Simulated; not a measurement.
## CsPbBr3, response to strain

The reference is CsPbBr3 in the cubic perovskite structure (space group Pm-3m, No. 221; a = 5.770 Å).

Strains are applied to the cell and any free atomic positions relax.

The values are results of LDA, PAW, 420 eV (spin-orbit coupling left out), not measurements.

Notes on the quantities. electron mass: degenerate bands, along [100].

```
case                      width of the top valence band                electron mass    pressure
------------------------  -----------------------------  ---------------------------  ----------
base                                            2.37 eV  0.066, 0.67, 0.67 mₑ (at R)    0.0 kbar
isotropic strain −3.00 %                        3.06 eV  0.046, 0.59, 0.59 mₑ (at R)   28.9 kbar
isotropic strain −2.40 %                        2.91 eV  0.050, 0.61, 0.61 mₑ (at R)   22.1 kbar
isotropic strain −1.80 %                     (withheld)                   (withheld)  (withheld)
isotropic strain −1.20 %                        2.63 eV  0.059, 0.63, 0.63 mₑ (at R)   10.0 kbar
isotropic strain −0.60 %                        2.50 eV  0.063, 0.65, 0.65 mₑ (at R)    4.8 kbar
```

Fill in the withheld entries from the trend.


- isotropic strain −1.80 %, width of the top valence band: 2.77 eV
- isotropic strain −1.80 %, electron mass: 0.055, 0.62, 0.62 mₑ (at R)
- isotropic strain −1.80 %, pressure: 15.8 kbar

Spin-orbit coupling, missing from the scalar runs, can matter with Pb. The levels and masses belong to the bands next to the band gap. Masses are band curvatures over ±0.01 Å⁻¹ around the edge. No phonon test of stability was made. Many cubic perovskites are stable only at high temperature; tilts and polar distortions were not tested. This is not the structure that CsPbBr3 has at room temperature and ambient pressure.
